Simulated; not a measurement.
Bond-angle distributions (per cent of the angles at each element, bins of 10°) of a relaxed model of amorphous Ge₃₀S₃₀ at 3.34 g/cm³. Level of theory: PBE, scalar-relativistic without spin-orbit coupling (plane waves to 420 eV, PAW).

Preparation: random packing, a CHGNet melt and quench, and a DFT relaxation. The hot cell started wider than the set density and was brought back towards it in steps. It is the lowest in DFT energy of 4 quenches. It is a model cell: composition and starting density were chosen by hand, and all elements were melted together. No dispersion term was used. Its density started from a set value of 3.34 and ended at 3.34 g/cm³. The quench (nominally 86 K/ps over its main leg) was far faster than any real one, so the model tends to hold more defects than a real film. A cell of this size samples the disorder only roughly. The volume was held where the preparation left it, at a PBE pressure of 0.5 GPa. Stress components on the final sampling reach 0.7 GPa.

Bonds are counted up to Ge-Ge 2.85 Å, Ge-S 2.78 Å, S-S 2.39 Å.

| angle (°) | at Ge | at S |
|---|---|---|
| 50-60 | 0 | 0 |
| 60-70 | 0 | 0 |
| 70-80 | 4 | 1 |
| 80-90 | 16 | 22 |
| 90-100 | 35 | 27 |
| 100-110 | 28 | 26 |
| 110-120 | 10 | 14 |
| 120-130 | 4 | 4 |
| 130-140 | 1 | 1 |
| 140-150 | 2 | 3 |
| 150-160 | 1 | 1 |
| 160-170 | 0 | 0 |
| 170-180 | 0 | 0 |

They go with these counts of neighbours within the cut-offs, cation contacts included: Ge mean 3.2, most often 3; S mean 2.7, most often 3.
